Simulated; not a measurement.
CdS, alloy series

Take CdS in the wurtzite structure (space group P6_3mc, No. 186) as the base.

```yaml
crystal:
  lattice:
    - [4.16356, 0.00000, 0.00000]
    - [-2.08178, 3.60575, 0.00000]
    - [0.00000, 0.00000, 6.76722]
  atoms:
    - { symbol: Cd, position: [0.66667, 0.33333, 0.00099] }
    - { symbol: Cd, position: [0.33333, 0.66667, 0.50099] }
    - { symbol: S, position: [0.66667, 0.33333, 0.62421] }
    - { symbol: S, position: [0.33333, 0.66667, 0.12421] }
```

The other end (x = 1) is ZnS in the wurtzite structure (space group P6_3mc, No. 186): 19.59 Å³/atom, gap 2.78 eV.

Zn replaces a fraction x of Cd; each row is one arrangement (x, atoms in the cell, starting space group or random), fully relaxed.

Method: DFT with r2SCAN, PAW potentials and a 500 eV plane-wave cutoff, no SOC.

```json
[
 {"case": "base", "band gap": "1.63 eV", "volume per atom": "25.40 Å³", "mixing energy": "–"},
 {"case": "x(Zn) = 0.333, 12 atoms, P31m", "band gap": "(withheld)", "volume per atom": "23.31 Å³", "mixing energy": "+16 meV/atom"},
 {"case": "x(Zn) = 0.5, 12 atoms, Cm (arrangement B)", "band gap": "1.98 eV", "volume per atom": "22.35 Å³", "mixing energy": "+22 meV/atom"},
 {"case": "x(Zn) = 0.5, 12 atoms, Cm (arrangement A)", "band gap": "1.97 eV", "volume per atom": "22.35 Å³", "mixing energy": "+26 meV/atom"},
 {"case": "x(Zn) = 0.667, 12 atoms, Cm (arrangement B)", "band gap": "2.13 eV", "volume per atom": "21.42 Å³", "mixing energy": "+26 meV/atom"},
 {"case": "x(Zn) = 0.667, 12 atoms, P6_3mc", "band gap": "2.04 eV", "volume per atom": "21.41 Å³", "mixing energy": "+30 meV/atom"},
 {"case": "x(Zn) = 0.667, 12 atoms, Cm (arrangement A)", "band gap": "2.14 eV", "volume per atom": "21.41 Å³", "mixing energy": "+26 meV/atom"},
 {"case": "x(Zn) = 0.75, 8 atoms, P3m1", "band gap": "2.12 eV", "volume per atom": "20.94 Å³", "mixing energy": "(withheld)"}
]
```

Q: Some entries are withheld; estimate them.

A: 
- x(Zn) = 0.333, 12 atoms, P31m, band gap: 1.82 eV
- x(Zn) = 0.75, 8 atoms, P3m1, mixing energy: +25 meV/atom

These are small ordered cells, not random alloys; other orderings at the same x differ. Semilocal Kohn–Sham gaps tend to fall short of experiment. Stability against distortions was not tested.
